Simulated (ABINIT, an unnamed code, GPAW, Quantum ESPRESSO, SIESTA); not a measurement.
Code comparison for Li (Im-3m, 1 atom in the cell)

Self-consistent single point.

```
CELL_PARAMETERS angstrom
     -1.68096     1.68096     1.68096
      1.68096    -1.68096     1.68096
      1.68096     1.68096    -1.68096
ATOMIC_POSITIONS crystal
  Li 0.00000 0.00000 0.00000
```

Shared settings, as the unnamed code writes them: kpoints.mp_grid.grid = 4 4 4; scf.occupations.method = gaussian; scf.occupations.width = 0.01 Ry. Potentials and cutoffs stand in the table.

```
code                                                                                                                                model  pressure (GPa)       cutoff
----------------  -----------------------------------------------------------------------------------------------------------------------  --------------  -----------
ABINIT                                                                                                        PBE, PAW (JTH v2.0 PBE PAW)            1.21        20 Ha
Quantum ESPRESSO                                                                           PBE, GBRV 1.5 ultrasoft (PBE) pseudopotentials            1.73        40 Ry
unnamed                                                                                                            PBE, default PAW files            1.72      default
SIESTA            GGA PBE, numerical atomic orbitals TZP, PseudoDojo PBE standard norm-conserving potentials (rewritten from UPF to PSML)            2.32  grid 350 Ry
GPAW                                                                                         PBE, GPAW PAW datasets PBE (gpaw-data 1.0.1)            1.79       600 eV
```

The spread over the programs that give each value: pressure within 1.11 GPa.

SIESTA uses small atom-centred bases, whose incompleteness enters pressures, forces and empty levels differently from a plane-wave cutoff. The unnamed code's pressure is given at a fixed set of plane waves, as the other plane-wave codes print theirs.

On the base mesh (11 11 11) the same programs gave: the unnamed code pressure 0.98 GPa; Quantum ESPRESSO pressure 0.98 GPa; ABINIT pressure 0.46 GPa; GPAW pressure 1.04 GPa; SIESTA pressure 1.56 GPa.

The values differ from the base mesh's, so the mesh still matters here: the table compares the programs at equal settings.

The starting cell comes from a database of computed structures (which also holds hypothetical and non-ambient phases and stackings), without a prior relaxation at this level. Its lattice was rescaled by a random factor within 2.5 % of one.

Left out of this page: CP2K (on another mesh); Elk and FLEUR (not drawn, or without a comparable value).

Keys are those of the unnamed code.
